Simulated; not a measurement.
**CsCl-type PdAl (model structure)**

The numbers are results of r²SCAN+rVV10 (plane waves, PAW), not measurements.

Numerical settings: plane-wave cutoff 500 eV, 18×18×18 k mesh, Fermi–Dirac smearing 0.1 eV, scalar-relativistic PAW data made under PBE.

Cell (relaxed at this level):

```yaml
crystal:
  lattice:
    - [3.04355, 0.00000, 0.00000]
    - [0.00000, 3.04355, 0.00000]
    - [0.00000, 0.00000, 3.04355]
  atoms:
    - { symbol: Al, position: [0.50000, 0.50000, 0.50000] }
    - { symbol: Pd, position: [0.00000, 0.00000, 0.00000] }
```

band gap: zero (no gap)

Note: the relaxation could raise the start's symmetry but not lower it, so the cell can be a saddle point.

Spin–orbit coupling is not included.

Static lattice: no zero-point or thermal effects.

It cost around 60 core-seconds (rough) of CPU time.

A model structure was made by putting elements into a prototype or built by hand; it is no filed structure, need not be a known phase, and can be a saddle point held by its symmetry.
